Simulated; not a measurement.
## Soft norm-conserving against PAW potentials on plane waves: random Si-Ge alloy, 2x2x2 cubic cells, lattice parameter by Vegard's rule

Si33Ge31, 64 atoms, zone centre alone, PBE, one geometry. Rule: soft norm-conserving files less default PAW files on plane waves, one geometry: forces and gaps compare, total energies do not. Scalar-relativistic, no spin-orbit coupling.

| pair | free energy, first less second (meV/atom) | force difference, rms (meV/Å) | largest (meV/Å) | gaps (eV) | cost of the first against the second (rough) |
|---|---|---|---|---|---|
| plane waves against plane waves, default PAW | not comparable | 8.1 | 22 | 0.475 / 0.467 | 0.4 |
